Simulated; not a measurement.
In a free triangular strip chain of I atoms, spin-degenerate bands cross the Fermi level 6 times between Γ and the zone edge.

Calculation: PBE (plane waves to 420 eV, PAW). Mesh 1×1×96. No spin polarisation, so a magnetic state wasn't tested. Periodic along z alone, with vacuum beside it. A hypothetical model. Its two rows of atoms lie much further apart than neighbours within a row (2.94 Å), so it is nearly two separate straight chains rather than a bonded strip of triangles. It keeps the symmetry and period of its start, so it need not be a minimum against all distortions. Pairing along the axis, which can open a gap, is among the distortions not tried. Spin–orbit coupling, which is strong in iodine, is left out and could change the number of crossings.

### Question
What are the conductance and the two-terminal resistance of a perfect, endless piece?

### Answer
Each crossing on the half of the zone with k > 0 has a partner at −k, so it gives one mode in each direction. Counting spin there are 12 modes, each carrying e²/h = 38.74 μS. G = 12 × 38.74 = 464.9 μS and R = 1/G = 2.15 kΩ, whatever the length. Scattering by phonons, roughness and contacts can only raise R.
